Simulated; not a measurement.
## Ta: x(V) = 0.333, 3 atoms, P-3m1

Take Ta in the bcc (W type) structure (space group Im-3m, No. 229; a = 3.305 Å) as the base.

The other end (x = 1) is V in the bcc (W type) structure (space group Im-3m, No. 229): 13.27 Å³/atom, gap zero.

One thing is altered: a fraction x = 0.333 of the Ta sites is given to V, ordered in a cell of 3 atoms (starting symmetry P-3m1) and fully relaxed.

Method: r2SCAN (PAW, scalar-relativistic without spin-orbit coupling). Γ-centred 12×12×16 mesh, Fermi–Dirac width 0.05 eV, for the changed cell.

```tsv
quantity	base	changed	shift
volume per atom	18.05 Å³	16.84 Å³	-1.21 Å³
density	16.65 g/cm³	13.57 g/cm³	-3.08 g/cm³
shortest interatomic distance	2.862 Å	2.767 Å	-0.095 Å
band gap	zero	zero	–
magnetic state	not spin-polarised	ferrimagnetic (V up, Ta weakly down)	–
largest site moment	0.00 μB	1.25 μB	+1.25 μB
mixing energy (to 0.01 eV only: unlike meshes or grids)	–	+0.04 eV/atom	–
deviation of the volume from the linear (Vegard-type) interpolation	–	+2.3 %	–
```

Final structure:

```yaml
crystal:
  lattice:
    - [4.52668, 0.00000, 0.00000]
    - [-2.26334, 3.92022, 0.00000]
    - [0.00000, 0.00000, 2.84664]
  atoms:
    - { symbol: Ta, position: [0.66667, 0.33333, 0.81940] }
    - { symbol: V, position: [0.00000, 0.00000, 0.50000] }
    - { symbol: Ta, position: [0.33333, 0.66667, 0.18060] }
```

The magnetic state is the one reached from the starting moments; real Ta–V alloys are non-magnetic. r2SCAN tends to overstate magnetism in metals, and the changed cell's volume and mixing energy belong to this magnetic state. Each cell is one ordered arrangement of few atoms, which overstates ordering effects compared with a random alloy. No phonon test of stability was made. Seeded moments were not kept for Ta → V. Spin-polarised in the final run: Ta2V; the other runs are not.
